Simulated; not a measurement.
Consider SnTe in the rock salt structure (space group Fm-3m, No. 225; a = 6.409 Å).

(Cell as relaxed with PBE.)

Levels (PAW, earlier PAW set): PBE (420 eV, no SOC); r2SCAN (500 eV, scalar-relativistic without spin-orbit coupling).

Each level relaxes its own structure.

```
base                      PBE    r2SCAN
-------------------  --------  --------
volume per atom      32.91 Å³  32.33 Å³
lattice parameter a   6.409 Å   6.371 Å
band gap              0.05 eV   0.13 eV
```

Modification: a hydrostatic pressure of 22.5 GPa.

```csv
quantity,PBE,r2SCAN
lattice parameter a,5.813 Å,(withheld)
band gap,zero,(withheld)
```

### Question
Predict the r2SCAN column.

### Answer

- lattice parameter a, r2SCAN: 5.802 Å
- band gap, r2SCAN: zero

PBE's lattice parameter a lies 0.011 Å above r2SCAN's (0.2 %); the two agree on the band gap. Neither level is exact; r2SCAN is the comparison here, not a measurement.

With Te present, leaving out spin-orbit coupling can change the band edges. Load acts through the strain it causes; cell and atoms are relaxed under it. Whether these cells are dynamically stable was not tested. No other phases were tried under pressure. All final runs are without spin polarisation. A zero or small gap of SnTe can be the functional's error rather than a property of the material.
